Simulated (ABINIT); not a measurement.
## ABINIT run on Li2Si (R-3m, 6 atoms in the cell): self-consistent single point

Method of the run: PBEsol, norm-conserving pseudopotentials (PseudoDojo nc-sr-04 PBEsol standard) (plane waves; ABINIT 10.0.3).

Input as run:

```
# Li2Si, PseudoDojo nc-sr-04 PBEsol standard
pp_dirpath "./"
pseudos "Li.upf, Si.upf"
acell 3*1.0
rprim
         4.1025385384    2.3686017295   11.5886131784
        -4.1025385384    2.3686017295   11.5886131784
        -0.0000000000   -4.7372034590   11.5886131784
natom 6
ntypat 2
znucl 3 14
typat 1 1 1 1 2 2
xcart
         0.0000000000   -0.0000000000   12.4810406907
         0.0000000000   -0.0000000000   22.2847988446
         0.0000000000   -0.0000000000   27.6373474995
         0.0000000000   -0.0000000000    7.1284920358
         0.0000000000   -0.0000000000    2.1370561562
         0.0000000000   -0.0000000000   32.6287833791
ecut 74 Ry
occopt 3
tsmear 0.1 eV
nband 15
kptopt 1
ngkpt 9 9 9
nshiftk 1
shiftk 0 0 0
nstep 100
tolvrs 1.0e-12
prtwf 0
prtden 0
```

The program printed (abridged):

```
 Symmetries : space group R-3 m (#166); Bravais hR (rhombohedral)

 -outvars: echo values of preprocessed input variables --------
            acell      1.0000000000E+00  1.0000000000E+00  1.0000000000E+00 Bohr
             ecut      3.70000000E+01 Hartree
              ixc     -116133
         kptrlatt        9    0    0      0    9    0      0    0    9
          kptrlen      7.38456937E+01
            natom           6
            nband          15
            ngfft          72      72      72
             nkpt          85
            nstep         100
             nsym          12
           ntypat           2
           occopt           3
            rprim      4.1025385384E+00  2.3686017295E+00  1.1588613178E+01
                      -4.1025385384E+00  2.3686017295E+00  1.1588613178E+01
                      -0.0000000000E+00 -4.7372034590E+00  1.1588613178E+01
          spgroup         166
           tolvrs      1.00000000E-12
           tsmear      3.67493254E-03 Hartree
            typat      1  1  1  1  2  2
             xred      3.5900300000E-01  3.5900300000E-01  3.5900300000E-01
                       6.4099700000E-01  6.4099700000E-01  6.4099700000E-01
                       7.9495700000E-01  7.9495700000E-01  7.9495700000E-01
                       2.0504300000E-01  2.0504300000E-01  2.0504300000E-01
                       6.1469999999E-02  6.1469999999E-02  6.1469999999E-02
                       9.3853000000E-01  9.3853000000E-01  9.3853000000E-01
            znucl        3.00000   14.00000

== DATASET  1 ==================================================================

 Real(R)+Recip(G) space primitive vectors, cartesian coordinates (Bohr,Bohr^-1):
 R(1)=  4.1025385  2.3686017 11.5886132  G(1)=  0.1218758  0.0703650  0.0287639
 R(2)= -4.1025385  2.3686017 11.5886132  G(2)= -0.1218758  0.0703650  0.0287639
 R(3)=  0.0000000 -4.7372035 11.5886132  G(3)=  0.0000000 -0.1407300  0.0287639
 Unit cell volume ucvol=  6.7565879E+02 bohr^3
 Angles (23,13,12)=  3.82575889E+01  3.82575889E+01  3.82575889E+01 degrees

 getcut: wavevector=  0.0000  0.0000  0.0000  ngfft=  72  72  72
         ecut(hartree)=     37.000   => boxcut(ratio)=   2.10051

12 -116133 1 -1 1944                          pspcod,pspxc,lmax,lloc,mmax
     nproj     2     2     0

12 -116133 2 -1 1510                          pspcod,pspxc,lmax,lloc,mmax
     nproj     2     2     2

   5.23275200E+02                                ecore*ucvol(ha*bohr**3)

_setup2: Arith. and geom. avg. npw (full set) are    7263.617    7263.611

--- !BeginCycle
solver: {iscf: 7, nstep: 100, nline: 4, wfoptalg: 0, }
tolerances: {tolvrs: 1.00E-12, }
...

     iter   Etot(hartree)      deltaE(h)  residm     vres2
 ETOT  1  -37.078039905133    -3.708E+01 8.220E-02 1.259E+03
 ETOT  2  -37.128699114978    -5.066E-02 1.164E-02 2.844E+01
 ETOT  3  -37.129188215067    -4.891E-04 6.134E-04 8.214E+00
 ETOT  4  -37.129314785469    -1.266E-04 3.602E-04 6.344E-02
 ETOT  5  -37.129315868942    -1.083E-06 1.620E-04 6.423E-03
 ETOT  6  -37.129315966516    -9.757E-08 1.582E-04 1.580E-04
 ETOT  7  -37.129315969320    -2.804E-09 6.434E-05 2.576E-06
 ETOT  8  -37.129315969365    -4.567E-11 7.204E-05 9.996E-08
 ETOT  9  -37.129315969369    -4.093E-12 3.558E-05 3.193E-09
 ETOT 10  -37.129315969369     8.242E-13 3.444E-05 3.771E-11
 ETOT 11  -37.129315969369    -1.137E-13 2.261E-05 4.373E-13

 At SCF step   11       vres2   =  4.37E-13 < tolvrs=  1.00E-12 =>converged.

 Cartesian components of stress tensor (hartree/bohr^3)
  sigma(1 1)=  1.58736992E-05  sigma(3 2)=  0.00000000E+00
  sigma(2 2)=  1.58736992E-05  sigma(3 1)=  0.00000000E+00
  sigma(3 3)=  1.48956573E-05  sigma(2 1)=  0.00000000E+00

 ----iterations are completed or convergence reached----

 reduced coordinates (array xred) for    6 atoms
       0.359003000001      0.359003000001      0.359003000001
       0.640997000002      0.640997000002      0.640997000002
       0.794957000003      0.794957000003      0.794957000003
       0.205043000000      0.205043000000      0.205043000000
       0.061469999999      0.061469999999      0.061469999999
       0.938530000004      0.938530000004      0.938530000004
 cartesian forces (eV/Angstrom) at end:
    1     -0.00000000000000    -0.00000000000000    -0.08961625761186
    2     -0.00000000000000     0.00000000000000     0.08961625761186
    3     -0.00000000000000     0.00000000000000    -0.02533220485534
    4      0.00000000000000    -0.00000000000000     0.02533220485534
    5      0.00000000000000    -0.00000000000000     0.14743270903135
    6     -0.00000000000000     0.00000000000000    -0.14743270903135
 frms,max,avg= 5.8127444E-02 1.4743271E-01   0.000E+00  0.000E+00  0.000E+00 e/A
 length scales=  1.000000000000  1.000000000000  1.000000000000 bohr
              =  0.529177208590  0.529177208590  0.529177208590 angstroms
 Fermi (or HOMO) energy (hartree) =   0.08963   Average Vxc (hartree)=  -0.30811
 Eigenvalues (hartree) for nkpt=  85  k points:
 kpt#   1, nband= 15, wtk=  0.00137, kpt=  0.0000  0.0000  0.0000 (reduced coord)
  -1.58480   -1.58408   -1.57469   -1.57317   -0.25297   -0.12750   -0.03443    0.06459
   0.06459    0.14669    0.14669    0.17793    0.18951    0.18951    0.22953
      occupation numbers for kpt#   1
   2.00000    2.00000    2.00000    2.00000    2.00000    2.00000    2.00000    1.99780
   1.99780    0.00000    0.00000    0.00000    0.00000    0.00000    0.00000
 prteigrs : prtvol=0 or 1, do not print more k-points.

--- !EnergyTerms
comment             : Components of total free energy in Hartree
kinetic             :  2.38036364482238E+01
hartree             :  7.65939865095796E+00
xc                  : -9.60606272825453E+00
Ewald energy        : -1.91140789963325E+01
psp_core            :  7.74466654821240E-01
local_psp           : -2.38279712313539E+01
non_local_psp       : -1.68174034014684E+01
internal            : -3.71280146034064E+01
'-kT*entropy'       : -1.30136596231784E-03
total_energy        : -3.71293159693687E+01
total_energy_eV     : -1.01034006930172E+03
band_energy         : -1.32157164320841E+01
...

-Cartesian components of stress tensor (GPa)         [Pressure= -4.5743E-01 GPa]
- sigma(1 1)=  4.67020276E-01  sigma(3 2)=  0.00000000E+00
- sigma(2 2)=  4.67020276E-01  sigma(3 1)=  0.00000000E+00
- sigma(3 3)=  4.38245295E-01  sigma(2 1)=  0.00000000E+00

 Calculation completed.
```

The run converged in 11 iterations.

The starting cell comes from a database of computed structures (which also holds hypothetical and non-ambient phases and stackings), without a prior relaxation at this level.

Cost on one core of a shared machine: roughly 5 min.
